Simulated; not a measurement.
Starting geometry of a relaxation of a model of amorphous B50N50 on hcp Ru (0001), as a machine-learned potential (CHGNet) left it. It is a model cell: composition and starting density were chosen by hand.

```xyz
148
Lattice="8.1642 0.0000 0.0000 0.0000 9.4272 0.0000 0.0000 0.0000 21.1380" Properties=species:S:1:pos:R:3 pbc="T T T"
Ru     1.2580     0.6136     0.2739
Ru     0.0427     3.1358     0.1701
Ru     1.3267     5.4872    20.9810
Ru     0.1362     7.7017     0.3575
Ru     4.0405     0.6840     0.1892
Ru     2.6454     3.0341     0.2136
Ru     4.0386     5.4600     0.3487
Ru     2.9093     7.8041     0.0923
Ru     6.7589     0.7385     0.2521
Ru     5.4044     3.0377     0.3673
Ru     6.7519     5.3843     0.3765
Ru     5.6129     7.7698     0.3657
Ru     8.1606     1.4565     2.3738
Ru     1.3887     3.8731     2.3174
Ru     0.0348     6.0692     2.3692
Ru     1.4488     8.4772     2.4484
Ru     2.6752     1.4394     2.3422
Ru     4.0328     3.7691     2.4350
Ru     2.6232     6.1760     2.2904
Ru     4.1124     8.5033     2.4285
Ru     5.3940     1.3464     2.4238
Ru     6.8053     3.7603     2.4155
Ru     5.4072     6.1714     2.5863
Ru     6.8920     8.4934     2.4791
Ru     1.3257     0.5749     4.5967
Ru     0.0297     2.9840     4.4512
Ru     1.3460     5.3632     4.6766
Ru     0.0391     7.5909     4.5702
Ru     3.9130     0.5993     4.6255
Ru     2.6515     2.8736     4.5951
Ru     3.9488     5.2882     4.5170
Ru     2.8333     7.6399     4.6410
Ru     6.7922     0.6628     4.5245
Ru     5.4580     2.9484     4.4897
Ru     6.8171     5.3697     4.6199
Ru     5.4215     7.7873     4.7045
Ru     0.1271     1.3973     6.7325
Ru     1.3324     3.7304     6.6504
Ru     0.0427     6.1286     7.0273
Ru     1.5034     8.4230     6.7130
Ru     2.6588     1.3018     7.2243
Ru     4.1270     3.4901     6.5996
Ru     2.7313     6.1889     6.8861
Ru     4.2970     8.4532     7.5504
Ru     5.3394     1.1308     6.6330
Ru     6.8294     3.6969     6.7308
Ru     5.3421     5.9068     6.6242
Ru     6.9773     8.4631     6.6388
B      5.3827     9.0459     9.4843
B      2.3713     4.1073     9.0444
B      1.4237     6.8947    13.4030
B      0.7178     7.0080    11.3124
B      4.9147     6.0473    17.3855
B      2.9747     5.6663    15.9857
B      5.0329     8.5909    19.1968
B      3.1515     5.0418    12.7621
B      0.0728     8.9077    15.2245
B      0.5296     1.6330    11.1042
B      3.4426     6.3980    19.1611
B      7.3203     3.1943    12.1051
B      1.3270     5.5695    17.9725
B      7.9959     4.5124    19.5722
B      1.0608     9.3016    12.5858
B      8.1225     5.2580    13.0400
B      6.2309     0.2256    15.5313
B      4.4922     4.2245    14.6692
B      5.3984     2.4553    16.1420
B      3.8856     7.2572    13.4950
B      5.3680     4.4437    19.1715
B      6.1173     7.2443     7.9871
B      6.9894     0.4239    12.9790
B      0.4952     3.6573    16.9117
B      5.3103     1.4713    11.3674
B      2.5910     9.0057    14.4606
B      1.4539     1.7116    17.8200
B      3.0461     3.0252    11.1433
B      2.9757     3.0700    16.3459
B      5.4485     1.6374    19.7554
B      3.4118     0.9592    12.6352
B      3.9670     1.3089    17.9135
B      1.1244     4.4865    11.0624
B      1.1534     7.5960    16.2949
B      1.1462     6.2794     8.9951
B      2.5252     1.3410    19.9435
B      0.5630     5.4561    15.4084
B      7.0132     3.8203    14.7155
B      5.4542     8.2742    11.8863
B      5.2480     5.7031    12.5152
B      5.9931     2.1459     9.0623
B      2.1664     1.6456     9.2246
B      4.4448     7.8208    15.7152
B      6.6355     7.6700    16.7311
B      5.9683     4.6889     8.3633
B      5.6735     6.4529    10.2225
B      5.6985     3.9326    10.7503
B      6.5410     6.5959    18.9321
B      7.1427     1.2748    17.5781
B      1.5550     8.8174     9.5461
N      4.0803     6.5450    16.2949
N      5.6366     3.4849    15.1764
N      2.7435     2.8723     9.7174
N      1.4316     4.9879     9.6103
N      5.7585     3.6136     9.3454
N      7.4193     4.0417    13.3255
N      5.6081     8.4952    16.1438
N      0.3588     5.6443    11.6964
N      0.3269     3.0640    11.1980
N      0.8785     7.8984    12.4731
N      5.3541     3.0364    19.4093
N      2.0197     6.1330    19.0563
N      2.3191     0.3721    13.2724
N      3.8026     8.3027    14.5236
N      7.2014     0.0513    14.3983
N      1.6474     2.7321    16.7892
N      3.2502     4.2973    15.5543
N      5.5622     5.3476    11.1625
N      1.5184     8.6569    15.3109
N      2.7642     6.3976    13.1998
N      0.4595     6.0748    14.1444
N      7.9500     8.0459    16.3951
N      5.5154     7.9162    10.4814
N      4.3455     5.2783    18.5058
N      5.6437     0.2534    12.3319
N      6.2754     6.5315    17.4988
N      0.0139     0.7997    12.2244
N      3.8098     7.7980    19.3309
N      3.7887     1.8501    11.7078
N      2.6587     1.2395    18.5195
N      2.9094     4.4499     7.7564
N      5.1605     7.1330    12.8124
N      2.4402     8.9708     8.3984
N      1.5395     6.1164    16.4483
N      4.4869     4.7432    13.3453
N      6.6717     1.9620     7.7852
N      6.2806     7.8727    19.5851
N      5.9862     6.0821     8.8911
N      8.0244     4.2540    15.7302
N      1.0646     7.4729     9.9496
N      0.1392     1.3022    18.2009
N      5.5513     1.0185     9.8796
N      6.6318     5.2124    19.4963
N      5.9943     2.8106    11.6393
N      4.1024     2.2027    16.7256
N      1.3079     0.8112    10.0815
N      2.5229     4.2023    11.7972
N      5.0847     0.6279    18.6779
N      6.4527     1.4573    16.3636
N      0.4173     4.4786    18.1563
```

Computed with PBE, scalar-relativistic without spin-orbit coupling (plane waves to 420 eV, PAW). Sampling: a 2×2×1 Γ-centred mesh; Fermi-Dirac width 0.1 eV; no spin polarisation. The cell may change along c alone.

Neighbours within Ru-Ru 3.21 Å, Ru-B 2.53 Å, Ru-N 2.39 Å, B-B 1.97 Å, B-N 1.82 Å, N-N 1.70 Å count as bonded. Two cations that share two anions don't count as bonded, nor two that share one unless they lie closer than Ru-Ru 3.12 Å, Ru-B 2.46 Å, B-B 1.80 Å.

### Question
What does the relaxation do?

### Answer
The energy falls by 37 meV/atom in 25 steps, and the largest force component goes from 1.63 to 0.024 eV/Å. Self-consistency was reached. The volume changes by +0.7 %, to 1638.0 Å³ (the energy change holds a step of up to some meV/atom where a fresh plane-wave basis is taken at the new cell). Stress components of up to 4.6 GPa stay. Mean coordination at one set of cut-offs (metal atoms count anions alone where O, N, F or Cl are present; crystal and film together): Ru 0.31 to 0.33, B 3.12 to 3.12, N 3.10 to 3.12.

### Question
How do the atoms move (Å, apart from the cell's own change and a common shift)?

### Answer

| atom | dx | dy | dz |
|---|---|---|---|
| Ru44 | -0.46 | -0.03 | -0.70 |
| B70 | -0.45 | 0.24 | 0.17 |
| Ru39 | -0.22 | 0.01 | -0.47 |
| N126 | 0.09 | -0.14 | 0.35 |
| Ru45 | -0.05 | 0.35 | -0.13 |
| Ru37 | -0.34 | 0.06 | -0.17 |
| B83 | 0.36 | 0.04 | 0.10 |
| B49 | 0.32 | -0.15 | 0.06 |
| B97 | 0.20 | 0.16 | -0.24 |
| Ru43 | -0.34 | -0.06 | 0.01 |
| Ru40 | -0.30 | 0.08 | -0.14 |
| Ru42 | -0.19 | 0.26 | -0.11 |
| Ru8 | -0.28 | -0.01 | 0.17 |
| Ru4 | -0.29 | 0.12 | -0.06 |
| Ru48 | -0.32 | 0.00 | -0.01 |
| N146 | -0.16 | -0.02 | 0.26 |
| Ru12 | -0.27 | -0.09 | -0.11 |
| N136 | -0.28 | 0.02 | -0.04 |
| N131 | -0.13 | 0.06 | -0.24 |
| Ru41 | -0.17 | -0.02 | -0.20 |
| N106 | 0.22 | 0.06 | 0.11 |
| N139 | -0.03 | 0.25 | 0.02 |
| Ru36 | -0.16 | -0.04 | -0.19 |
| Ru24 | -0.23 | 0.01 | -0.09 |
| Ru46 | -0.21 | 0.03 | -0.12 |
| Ru32 | -0.22 | 0.06 | -0.07 |
| Ru28 | -0.20 | 0.10 | -0.07 |
| N130 | 0.20 | -0.06 | 0.09 |
| B87 | 0.19 | -0.04 | 0.12 |
| Ru16 | -0.22 | 0.01 | -0.04 |
| B51 | 0.11 | -0.12 | -0.15 |
| Ru23 | -0.12 | -0.01 | -0.18 |
| Ru35 | -0.14 | -0.01 | -0.16 |
| N121 | 0.15 | -0.06 | 0.12 |
| Ru20 | -0.19 | 0.00 | -0.07 |
| N116 | 0.19 | -0.04 | 0.03 |
| B65 | 0.16 | -0.12 | -0.02 |
| B55 | 0.03 | -0.01 | 0.20 |
| B73 | 0.17 | -0.10 | 0.00 |
| Ru47 | -0.05 | 0.17 | -0.08 |
| N113 | 0.18 | -0.06 | 0.04 |
| Ru27 | -0.12 | -0.01 | -0.15 |
| B68 | 0.18 | 0.01 | 0.04 |
| N123 | 0.18 | -0.03 | 0.05 |
| N120 | 0.13 | 0.02 | 0.13 |
| B93 | -0.16 | -0.04 | 0.08 |
| B79 | -0.13 | 0.12 | -0.02 |
| N105 | 0.14 | -0.11 | -0.04 |
| B88 | 0.17 | -0.05 | 0.02 |
| B59 | 0.02 | -0.12 | 0.13 |
| Ru30 | -0.07 | 0.10 | -0.13 |
| B84 | -0.06 | -0.16 | 0.06 |
| B57 | 0.16 | -0.05 | 0.07 |
| N134 | 0.01 | 0.15 | 0.08 |
| N118 | 0.17 | -0.01 | 0.02 |
| Ru34 | -0.14 | 0.03 | -0.08 |
| N117 | 0.14 | -0.07 | 0.05 |
| N103 | -0.13 | -0.05 | 0.08 |
| B71 | 0.15 | -0.04 | 0.03 |
| Ru14 | -0.15 | -0.06 | -0.01 |
| N133 | 0.15 | -0.03 | 0.03 |
| N140 | 0.11 | -0.12 | -0.01 |
| B56 | 0.15 | -0.02 | 0.03 |
| N138 | 0.15 | 0.04 | -0.02 |
| N129 | -0.14 | 0.00 | 0.05 |
| N112 | 0.15 | 0.02 | 0.00 |
| B91 | 0.12 | -0.08 | -0.02 |
| B54 | 0.11 | -0.08 | 0.06 |
| B69 | 0.06 | 0.03 | 0.13 |
| B75 | 0.01 | 0.13 | 0.07 |
| Ru33 | -0.13 | -0.02 | -0.06 |
| N110 | 0.00 | -0.06 | 0.13 |
| B64 | 0.11 | 0.04 | 0.08 |
| B81 | 0.12 | 0.02 | 0.07 |
| N100 | 0.11 | -0.08 | 0.02 |
| N108 | 0.14 | 0.02 | -0.01 |
| N102 | 0.08 | 0.03 | 0.12 |
| B78 | 0.11 | 0.06 | -0.06 |
| N145 | 0.12 | -0.03 | 0.06 |
| N132 | 0.11 | -0.06 | 0.05 |
| N142 | 0.11 | -0.07 | 0.05 |
| N115 | 0.13 | -0.04 | 0.00 |
| B52 | 0.11 | 0.08 | -0.01 |
| Ru13 | -0.12 | -0.01 | 0.06 |
| Ru25 | -0.06 | 0.07 | -0.10 |
| Ru15 | -0.10 | 0.08 | -0.01 |
| B66 | 0.12 | -0.05 | 0.00 |
| B92 | 0.11 | -0.06 | 0.02 |
| Ru7 | -0.10 | -0.08 | 0.00 |
| B90 | -0.01 | 0.08 | -0.10 |
| N119 | 0.12 | 0.02 | 0.04 |
| N147 | -0.02 | -0.12 | -0.02 |
| B80 | -0.05 | 0.02 | 0.11 |
| Ru3 | -0.05 | -0.07 | 0.09 |
| B74 | 0.11 | -0.06 | 0.03 |
| B98 | -0.01 | 0.08 | -0.09 |
| Ru2 | -0.10 | -0.06 | 0.04 |
| Ru21 | -0.09 | 0.05 | -0.06 |
| Ru18 | -0.10 | 0.02 | -0.06 |
| Ru29 | 0.00 | 0.01 | -0.12 |
| Ru26 | -0.11 | 0.01 | 0.01 |
| B85 | 0.11 | -0.02 | 0.02 |
| B63 | 0.11 | 0.01 | 0.02 |
| B95 | 0.08 | -0.06 | 0.06 |
| N107 | 0.08 | 0.01 | 0.08 |
| B82 | 0.08 | -0.07 | -0.02 |
| N124 | 0.09 | -0.06 | 0.01 |
| N125 | 0.10 | -0.03 | -0.04 |
| N128 | -0.06 | 0.06 | 0.07 |
| Ru19 | -0.04 | 0.00 | 0.10 |
| N144 | 0.04 | 0.04 | -0.09 |
| N141 | 0.08 | 0.02 | 0.06 |
| N99 | 0.09 | -0.03 | 0.04 |
| B53 | 0.09 | -0.01 | 0.05 |
| Ru1 | -0.08 | 0.04 | 0.05 |
| N114 | 0.05 | 0.07 | 0.05 |
| N127 | 0.09 | -0.04 | 0.00 |
| N135 | 0.09 | -0.04 | 0.00 |
| Ru10 | -0.08 | 0.03 | -0.05 |
| B61 | 0.05 | -0.02 | 0.08 |
| N111 | 0.06 | 0.00 | 0.07 |
| Ru22 | -0.09 | 0.01 | -0.03 |
| N109 | 0.09 | 0.02 | -0.02 |
| B76 | 0.08 | -0.05 | 0.02 |
| N122 | 0.07 | 0.04 | 0.05 |
| N143 | 0.02 | -0.04 | 0.08 |
| B86 | 0.09 | 0.00 | 0.01 |
| B89 | -0.08 | -0.03 | 0.00 |
| N104 | 0.07 | 0.06 | 0.02 |
| B60 | 0.07 | 0.03 | 0.04 |
| Ru11 | -0.05 | -0.03 | 0.06 |
| Ru31 | -0.01 | 0.07 | -0.05 |
| B50 | -0.05 | -0.04 | 0.05 |
| Ru17 | -0.08 | -0.01 | 0.00 |
| B62 | 0.08 | 0.01 | -0.01 |
| B67 | 0.01 | -0.07 | 0.01 |
| Ru38 | -0.04 | -0.01 | -0.06 |
| Ru6 | -0.04 | 0.00 | 0.06 |
| B72 | 0.03 | 0.05 | 0.03 |
| B58 | 0.06 | -0.01 | -0.03 |
| N137 | 0.07 | 0.00 | -0.01 |
| B77 | 0.05 | 0.00 | 0.04 |
| B94 | 0.02 | -0.04 | 0.03 |
| N101 | 0.00 | -0.01 | 0.05 |
| Ru9 | 0.00 | 0.00 | 0.05 |
| B96 | 0.04 | -0.02 | 0.00 |
| N148 | 0.04 | 0.01 | 0.02 |
| Ru5 | -0.01 | -0.01 | -0.02 |
